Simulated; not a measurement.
# Stackings of bismuthene on bismuthene

Shifts are of the upper layer in fractions of its own cell; each row is held in its registry by symmetry or ends near it. The in-plane cell is held at a = 4.28 Å in every row, so spacings, energies and gaps are those at this fixed cell; gaps are read on a 9×9×1 k-mesh. The vacuum step is the top level less the bottom one. Sheets (bismuthene a predicted or substrate-bound sheet, here free).

Level of theory: PBE+D3(BJ) (plane waves to 420 eV, PAW). Spin–orbit coupling is left out; with elements this heavy it can move edges by tenths of an eV. A dipole correction is on.

| registry and contact | space group | spacing (Å) | energy over the lowest (meV/Å²) | vacuum step (eV) | PBE gap (eV) |
|---|---|---|---|---|---|
| antiparallel, shifted by (1/3,2/3); facing atoms over hollows or bridges | P3m1 | 2.74 | 0.0 | -0.10 | 0.27 |
| parallel, no shift; facing atoms over hollows or bridges | P-3m1 | 2.94 | 3.8 | 0.00 | 0.25 |
| parallel, shifted by (1/3,2/3); facing Bi atop Bi | P-3m1 | 3.74 | 14.7 | 0.00 | 0.32 |
| parallel, shifted by (2/3,1/3); facing atoms over hollows or bridges | P-3m1 | 2.64 | 0.7 | 0.00 | 0.20 |
